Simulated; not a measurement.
GaN (P6_3mc), the program with PBE with spin-orbit coupling, rigid bands: Condition of this run: uniaxial stress along c of -8 GPa (compression positive) (the target of the relaxation). band gap 1.72 eV, N_c = 1.78e18 cm⁻³ and N_v = 7.41e19 cm⁻³ at 300 K, conductivity masses along z (a = (3.17, 0.00, 0.00) Å; b = (-1.58, 2.74, 0.00) Å; c = (0.00, 0.00, 5.31) Å) of 0.154 mₑ (electrons) and 2.16 mₑ (holes). Take k_BT = 0.02585 eV.

**Question.** What thermal injection velocity √(2k_BT/πm) limits a ballistic channel along the direction named?

**Answer.** 1.37e7 cm/s for electrons and 3.66e6 cm/s for holes, a ratio of √(m_h/m_e) = 3.75, for dilute carriers.

**Question.** Find the intrinsic carrier density and the intrinsic Fermi level.

**Answer.** n_i = √(N_c N_v) exp(−E_g/2k_BT) = 1.15e19 × exp(−33.27) = 4.1e4 cm⁻³. The level lies (k_BT/2) ln(N_v/N_c) = 48 meV from mid-gap (positive towards the conduction band). Each 0.1 eV added to the gap lowers n_i by a factor of 6.9.

**Question.** A film of it is 3 nm thick, with its normal along the direction named. Estimate the confinement energies in an infinite well.

**Answer.** ħ²π²/(2m t²) = 0.376 eV·nm²/(m/mₑ × t²) gives 271 meV for electrons and 19.3 meV for holes, so the gap would widen to about 2.01 eV. Finite barriers and nonparabolic bands lower this, and with several valleys or bands the heaviest mass along the normal sets the lowest level, not this average.

Rigid, parabolic bands with the computed gap; masses take one relaxation time for all states. Geometry: cell and atoms relaxed with PBEsol.
